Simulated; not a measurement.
The reference is Au in the fcc (Cu type) structure (space group Fm-3m, No. 225; relaxed with 0.1 eV smearing).

```yaml
crystal:
  lattice:
    - [0.00000, 2.06226, 2.06226]
    - [2.06226, 0.00000, 2.06226]
    - [2.06226, 2.06226, 0.00000]
  atoms:
    - { symbol: Au, position: [0.00000, 0.00000, 0.00000] }
```

Cartesian axes are those of the cell as printed.

Computed with r2SCAN (PAW, no spin-orbit coupling).

Now apply this change: tensor shear ε_xy = +1.43 % (engineering shear γ = 0.0286), atoms relaxed at fixed cell.

Problem. Predict the stress tensor and what it implies for the stiffness.

Solution. Stress of the strained cell less that of the base (GPa, compression positive):
```
    0.2    -0.7     0.0
   -0.7     0.2     0.0
    0.0     0.0     0.0
```

Then −Δσ/γ with γ = 2ε = 0.0286 gives secant stiffness values (nonlinear terms included at this strain): C66 ≈ 23 GPa.

Whether these cells are dynamically stable was not tested.
